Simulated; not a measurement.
# BP: biaxial strain +2.50 %, plane normal [001], relaxed out of plane

Base system: BP in the zinc blende structure (space group F-43m, No. 216; a = 4.548 Å). Axes: x, y, z lie along the cube axes.

Modification: tensile biaxial strain of 2.50 % in the plane normal to [001], as in epitaxy on a mismatched substrate; the out-of-plane cell vector and the atoms relax.

Computed with PBE (plane waves to 420 eV, PAW, without spin-orbit coupling). Settings: 12×12×12 k-points, 0.05 eV Fermi–Dirac smearing.

- Volume per atom: 12.22 Å³ (base 11.76 Å³)
- Space group: I-4m2 (No. 119) (base F-43m (No. 216))
- Energy relative to the base (free energy F): +17 meV/atom
- Pressure (mean of the normal stresses, compression positive): -5.81 GPa (base 0.01 GPa)
- Band gap: 0.79 eV (base 1.25 eV)
- Gap character: indirect, Γ → k = (0, 0, 0.417) in the run's primitive reciprocal basis
- Smallest direct gap: 2.99 eV (base 3.39 eV)
- Electron mass: 1.1 mₑ along k, 0.23 mₑ across (off the special points) (base 1.3 mₑ along k, 0.23 mₑ across (off the special points))
- Valence-band top at Γ (three highest levels, from the VBM): 0.00, -0.33, -0.33 eV (base 0.00, 0.00, 0.00 eV)
- Out-of-plane strain: -1.08 %
- Ratio −ε⊥/ε∥: 0.43
- Mean in-plane stress (compression positive): -8.7 GPa

Masses are band curvatures over ±0.01 Å⁻¹ around the edge. Along k means along the line from Γ to the band edge. Whether these cells are dynamically stable was not tested. k-point labels follow each cell's own Brillouin zone.

The program is a first-principles code.
